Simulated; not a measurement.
# Mg2Ge under a change: biaxial strain +0.69 %, plane normal [001], relaxed out of plane

Take Mg2Ge in the anti-fluorite structure (space group Fm-3m, No. 225; a = 6.421 Å) as the base. Axes: x, y, z lie along the cube axes.

Perturbation: tensile biaxial strain of 0.69 % in the plane normal to [001], as in epitaxy on a mismatched substrate; the out-of-plane cell vector and the atoms relax.

Calculations: PBE (PAW, no SOC), earlier PAW set. Settings: 9×9×9 k-points, 0.05 eV Fermi–Dirac smearing.

The volume per atom grows by 0.25 Å³ (22.06 Å³ → 22.31 Å³) and the space group changes from Fm-3m (No. 225) to I4/mmm (No. 139). The shortest interatomic distance rises by 0.0103 Å to 2.791 Å and the energy grows by 0.8 meV/atom. The pressure (mean of the normal stresses, compression positive) goes from zero to -0.54 GPa and the band gap decreases by 0.044 eV (0.17 eV → 0.12 eV). The gap character is indirect, Γ → M and the smallest direct gap falls by 0.09 eV, from 0.95 eV to 0.86 eV. The electron mass becomes 0.54 mₑ along k, 0.19 mₑ across (at X) (base: 0.55 mₑ along k, 0.19 mₑ across (at X)) and the valence-band top at Γ (three highest levels, from the VBM) changes from 0.00, 0.00, 0.00 eV to 0.00, -0.04, -0.04 eV. The out-of-plane strain is -0.27 % and the mean in-plane stress (compression positive) amounts to -0.8 GPa.

Effective masses come from finite differences of ±0.01 Å⁻¹. Along k means along the line from Γ to the band edge. No phonon test of stability was made. The zero or small gap of Mg2Ge can change with the level of theory. Labels are those of the standard path for the cell's own space group.
